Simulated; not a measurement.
```yaml
crystal:
  lattice:
    - [-5.72109, 5.69749, 5.72087]
    - [5.70355, -5.70096, 5.70680]
    - [5.72568, 5.70555, -5.72434]
  atoms:
    - { symbol: Zn, position: [0.00118, 0.25244, 0.75860] }
    - { symbol: Mg, position: [0.98780, 0.49537, 0.49030] }
    - { symbol: Mg, position: [0.98774, 0.73538, 0.24426] }
    - { symbol: Mg, position: [0.24310, 0.00833, 0.75442] }
    - { symbol: Mg, position: [0.00396, 0.01167, 0.00154] }
    - { symbol: Mg, position: [0.25479, 0.25359, 0.49376] }
    - { symbol: Zn, position: [0.25452, 0.50277, 0.25008] }
    - { symbol: Mg, position: [0.50884, 0.75918, 0.74518] }
    - { symbol: Mg, position: [0.25802, 0.74736, 0.01228] }
    - { symbol: Zn, position: [0.51043, 0.00152, 0.49874] }
    - { symbol: Zn, position: [0.49980, 0.25245, 0.26191] }
    - { symbol: Zn, position: [0.74921, 0.48622, 0.74004] }
    - { symbol: Zn, position: [0.49674, 0.50372, 0.00905] }
    - { symbol: Mg, position: [0.74313, 0.74693, 0.49746] }
    - { symbol: Mg, position: [0.73855, 0.99100, 0.24159] }
    - { symbol: Mg, position: [0.75865, 0.25214, 0.99571] }
    - { symbol: S, position: [0.24894, 0.49116, 0.00332] }
    - { symbol: Se, position: [0.24968, 0.75075, 0.75191] }
    - { symbol: Se, position: [0.25693, 0.99653, 0.49641] }
    - { symbol: Se, position: [0.50738, 0.25993, 0.01623] }
    - { symbol: S, position: [0.25861, 0.26196, 0.24985] }
    - { symbol: Se, position: [0.51105, 0.50388, 0.76152] }
    - { symbol: S, position: [0.49378, 0.75106, 0.48815] }
    - { symbol: S, position: [0.75308, 0.00419, 0.00122] }
    - { symbol: S, position: [0.50041, 0.00867, 0.25821] }
    - { symbol: S, position: [0.75230, 0.24609, 0.74134] }
    - { symbol: S, position: [0.74028, 0.49442, 0.49991] }
    - { symbol: Se, position: [0.99220, 0.74275, 0.99039] }
    - { symbol: S, position: [0.74035, 0.74281, 0.24634] }
    - { symbol: S, position: [0.99096, 0.00487, 0.74691] }
    - { symbol: Se, position: [0.99804, 0.24567, 0.50548] }
    - { symbol: S, position: [0.00954, 0.49520, 0.24789] }
```

The mixing enthalpy is taken against the end members in the zinc blende type (which need not be the stable form of MgS and MgSe), relaxed in the same cell and mesh, weighted by the products of the site fractions.

Level of theory: PBE (plane waves to 420 eV, PAW). No spin–orbit coupling; PBE gaps are too small against experiment. Its k-point mesh 3×3×3, Fermi–Dirac width 0.01 eV.

**Question.** Give the composition and order of this alloy cell, and its volume, bond lengths, mixing enthalpy and gap.

**Answer.** A 32-atom cell of (Zn,Mg)(S,Se) started in the zinc blende structure, site fractions Zn 0.375, Mg 0.625, S 0.625, Se 0.375, short-range order -0.07 among the nearest mixed sites of the first mixed sublattice (0 is random, a negative value favours unlike neighbours), space group P1 at the end.
```
Quantity                                                                                               Result
----------------------------------------------------------  -------------------------------------------------
volume per atom                                                                                      23.27 Å³
Mg–S bonds (within 1.22 times the sum of covalent radii)         2.470 Å on average, from 2.451 to 2.494 (23)
S–Zn bonds (within 1.22 times the sum of covalent radii)         2.388 Å on average, from 2.372 to 2.409 (17)
Mg–Se bonds (within 1.22 times the sum of covalent radii)        2.565 Å on average, from 2.549 to 2.587 (17)
Se–Zn bonds (within 1.22 times the sum of covalent radii)         2.483 Å on average, from 2.469 to 2.503 (7)
mixing enthalpy per site of the first mixed sublattice                                                 39 meV
departure of the mean lattice parameter from Vegard's line  under 0.15 %, inside the noise of the relaxations
PBE gap over the mesh and listed points off it                                                        2.33 eV
```
